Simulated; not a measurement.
GaAs (zinc blende), {100} plane, cut in the gap of 1.44 Å between As and Ga layers, slip along 1/2<110> (one of the two unlike <110> directions of this polar plane). One fault in a tilted cell, atoms relaxed along the normal alone, height held. The relaxation kept the symmetry of its start, so a lower minimum of less symmetry isn't excluded. Γ-centred 7×7×2 mesh, Fermi-Dirac smearing of 0.05 eV. On the geometry relaxed with PBE (plane waves, PAW), PBE's highest fault energy of the shifts 1/6, 1/3, 1/2 and 2/3 is 1.84 J/m². Scalar-relativistic, no spin-orbit coupling.

Task: What does r2SCAN give on the same geometry, and which way does PBE differ? What does the single point cost against one with a GGA (PBEsol)?

Result: 2.25 J/m²: PBE lies below it by 18 %. The others differ from it by -15 % (LDA), -18 % (PBEsol). A single point costs roughly 2 times PBEsol's, part of it for the higher plane-wave cutoff (500 eV against 420 eV). r2SCAN is a yardstick, not the exact value, and runs at PBE's lattice, where the bulk stands at -4.6 GPa in LDA, -2.8 GPa in PBEsol, -2.7 GPa in r2SCAN.
